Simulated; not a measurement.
Surface energy of the (100) surface of bcc Fe, ferromagnetic in its 1x1 cell, outermost plane spacing 1.42 Å in the ideal cut, worked from total energies, which count from the potentials' own zero.

These are PBE (plane waves to 420 eV, PAW) values and carry that method's errors.

Slab: 8 atoms, 9.9 Å thick at the start (thin: gaps and levels are the slab's own); k 13x13x1, smearing 0.1 eV, dipole-corrected; all atoms relaxed; start symmetry kept, larger cells not searched; spin-polarised, no spin-orbit, no U.

```tsv
quantity	value
slab, Fe8	-35841.2887 eV
bulk cell, Fe, on the slab's in-plane mesh	-4480.4845 eV
area of one face	8.013 Å²
```

What surface energy follows, as the mean over the slab's two faces?

the slab holds N = 8 bulk cells, so E(slab) − N·E(bulk) = 2.587 eV. Divided by 2A = 16.03 Å² this is 161.4 meV/Å², and with 1 eV/Å² = 16.02 J/m², γ = 2.59 J/m².
